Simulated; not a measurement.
Start of a relaxation of a free linear chain of Sb atoms:

```xyz
2
Lattice="11.0000 0.0000 0.0000 0.0000 11.0000 0.0000 0.0000 0.0000 5.6000" Properties=species:S:1:pos:R:3 pbc="T T T"
Sb     5.5000     5.5000     0.0000
Sb     5.5000     5.5000     2.8000
```

Computed with PBE (plane waves to 420 eV, PAW). Mesh 1×1×54. No spin polarisation, so a magnetic state wasn't tested. Periodic along z alone, with about 11 Å of vacuum beside it. A hypothetical model. Values not marked SOC lack spin–orbit coupling. Fermi–Dirac width 0.02 eV. The period is free, but the symmetry of the start keeps the atoms evenly spaced on a straight line, so pairing into dimers or buckling into a zigzag wasn't tested.

**Question.** What does it relax into, and how much energy is released?

**Answer.** The free energy falls by 0.045 eV a period.

```xyz
2
Lattice="11.0000 0.0000 0.0000 0.0000 11.0000 0.0000 0.0000 0.0000 5.4480" Properties=species:S:1:pos:R:3 pbc="T T T"
Sb     5.5000     5.5000     0.0000
Sb     5.5000     5.5000     2.7240
```
